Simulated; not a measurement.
# CaO: response to strain

The parent structure is CaO in the rock salt structure (space group Fm-3m, No. 225; a = 4.831 Å).

Strains are applied to the cell and any free atomic positions relax.

Computed with DFT with PBE, PAW potentials and a 420 eV plane-wave cutoff, no spin-orbit coupling.

Candidates:
(a) isotropic strain +2.50 %
(b) isotropic strain +1.50 %
(c) isotropic strain +1.00 %

Notes on the quantities. energy relative to the base: free energy F.

Question: Order them by energy relative to the base, highest first.

Answer: (a) isotropic strain +2.50 % (+24 meV/atom), (b) isotropic strain +1.50 % (+8.9 meV/atom), (c) isotropic strain +1.00 % (+4.0 meV/atom)

No phonon test of stability was made.
